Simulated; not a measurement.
```yaml
crystal:
  lattice:
    - [11.43328, -0.00069, 0.00069]
    - [-0.00069, 11.43278, -0.00052]
    - [0.00069, -0.00052, 11.43278]
  atoms:
    - { symbol: Ge, position: [0.49791, 0.00344, 0.99758] }
    - { symbol: Si, position: [0.75033, 0.24964, 0.00077] }
    - { symbol: Ge, position: [0.74837, 0.99807, 0.25135] }
    - { symbol: Ge, position: [0.99905, 0.00031, 0.00149] }
    - { symbol: Ge, position: [0.24997, 0.25004, 0.99530] }
    - { symbol: Ge, position: [0.50032, 0.49968, 0.00078] }
    - { symbol: Ge, position: [0.75072, 0.74999, 0.00066] }
    - { symbol: Ge, position: [0.24933, 0.99969, 0.25086] }
    - { symbol: Ge, position: [0.49959, 0.25010, 0.24957] }
    - { symbol: Ge, position: [0.75108, 0.49999, 0.24893] }
    - { symbol: Ge, position: [0.50054, 0.99808, 0.49756] }
    - { symbol: Ge, position: [0.75006, 0.24999, 0.50070] }
    - { symbol: Ge, position: [0.75029, 0.00105, 0.75069] }
    - { symbol: Ge, position: [0.00206, 0.49731, 0.99833] }
    - { symbol: Ge, position: [0.24965, 0.74974, 0.00142] }
    - { symbol: Ge, position: [0.00238, 0.25176, 0.25201] }
    - { symbol: Ge, position: [0.24752, 0.49832, 0.25332] }
    - { symbol: Ge, position: [0.50128, 0.75249, 0.25265] }
    - { symbol: Ge, position: [0.00161, 0.99972, 0.50004] }
    - { symbol: Si, position: [0.24794, 0.25196, 0.49771] }
    - { symbol: Ge, position: [0.49828, 0.49972, 0.50074] }
    - { symbol: Ge, position: [0.74867, 0.75205, 0.49696] }
    - { symbol: Ge, position: [0.25255, 0.00267, 0.75012] }
    - { symbol: Ge, position: [0.49731, 0.24734, 0.75147] }
    - { symbol: Ge, position: [0.75004, 0.49937, 0.74997] }
    - { symbol: Si, position: [0.00072, 0.74940, 0.25037] }
    - { symbol: Ge, position: [0.00335, 0.49865, 0.49709] }
    - { symbol: Si, position: [0.24935, 0.74988, 0.49999] }
    - { symbol: Ge, position: [0.00227, 0.25242, 0.75227] }
    - { symbol: Ge, position: [0.24766, 0.49774, 0.75098] }
    - { symbol: Ge, position: [0.49891, 0.74963, 0.74931] }
    - { symbol: Ge, position: [0.00068, 0.75013, 0.74864] }
    - { symbol: Ge, position: [0.62663, 0.12635, 0.12307] }
    - { symbol: Ge, position: [0.87446, 0.37256, 0.12308] }
    - { symbol: Ge, position: [0.87541, 0.12457, 0.37510] }
    - { symbol: Ge, position: [0.12567, 0.12586, 0.12469] }
    - { symbol: Ge, position: [0.37339, 0.37504, 0.12472] }
    - { symbol: Ge, position: [0.62471, 0.62569, 0.12605] }
    - { symbol: Ge, position: [0.87709, 0.87258, 0.12844] }
    - { symbol: Ge, position: [0.37262, 0.12701, 0.37676] }
    - { symbol: Ge, position: [0.62494, 0.37570, 0.37499] }
    - { symbol: Ge, position: [0.87769, 0.62647, 0.37234] }
    - { symbol: Ge, position: [0.62392, 0.12393, 0.62499] }
    - { symbol: Ge, position: [0.87672, 0.37574, 0.62472] }
    - { symbol: Ge, position: [0.87372, 0.12765, 0.87749] }
    - { symbol: Ge, position: [0.12245, 0.62512, 0.12767] }
    - { symbol: Ge, position: [0.37595, 0.87649, 0.12531] }
    - { symbol: Si, position: [0.12706, 0.37271, 0.37696] }
    - { symbol: Ge, position: [0.37273, 0.62727, 0.37742] }
    - { symbol: Si, position: [0.62467, 0.87577, 0.37464] }
    - { symbol: Ge, position: [0.12748, 0.12832, 0.62332] }
    - { symbol: Ge, position: [0.37165, 0.37209, 0.62365] }
    - { symbol: Ge, position: [0.62496, 0.62497, 0.62437] }
    - { symbol: Ge, position: [0.87468, 0.87578, 0.62468] }
    - { symbol: Si, position: [0.37428, 0.12537, 0.87440] }
    - { symbol: Ge, position: [0.62633, 0.37196, 0.87705] }
    - { symbol: Ge, position: [0.87609, 0.62431, 0.87463] }
    - { symbol: Ge, position: [0.12503, 0.87030, 0.37504] }
    - { symbol: Ge, position: [0.12734, 0.62598, 0.62274] }
    - { symbol: Ge, position: [0.37294, 0.87333, 0.62231] }
    - { symbol: Si, position: [0.12565, 0.37499, 0.87488] }
    - { symbol: Ge, position: [0.37432, 0.62364, 0.87513] }
    - { symbol: Ge, position: [0.62428, 0.87566, 0.87499] }
    - { symbol: Ge, position: [0.12535, 0.87642, 0.87474] }
```

The mixing enthalpy is taken against the end members in the diamond type, relaxed in the same cell and mesh.

All values below come from PBE (plane waves to 420 eV, PAW). Scalar-relativistic, without spin–orbit coupling; PBE gaps are too small against experiment. Its k-point mesh 2×2×2 shifted by 0.5, 0.5, 0.5, Fermi–Dirac width 0.01 eV.

Q: Give the composition and order of this alloy cell, and its volume, bond lengths, mixing enthalpy and gap.

A: A 64-atom cell of (Si,Ge) started in the diamond structure, site fractions Si 0.125, Ge 0.875, short-range order -0.07 among the nearest mixed sites of the first mixed sublattice (0 is random, a negative value favours unlike neighbours), space group C2 at the end.
* **volume per atom**: 23.35 Å³
* **Ge–Ge bonds (within 1.22 times the sum of covalent radii)**: 2.488 Å on average, from 2.475 to 2.503 (97)
* **Ge–Si bonds (within 1.22 times the sum of covalent radii)**: 2.438 Å on average, from 2.428 to 2.446 (30)
* **Si–Si bonds (within 1.22 times the sum of covalent radii)**: 2.392 Å on average, from 2.392 to 2.392 (1)
* **mixing enthalpy per site of the mixed sublattice**: 8 meV
* **departure of the mean lattice parameter from Vegard's line**: under 0.15 %, inside the noise of the relaxations
* **PBE gap over the mesh and listed points off it**: closed or nearly so
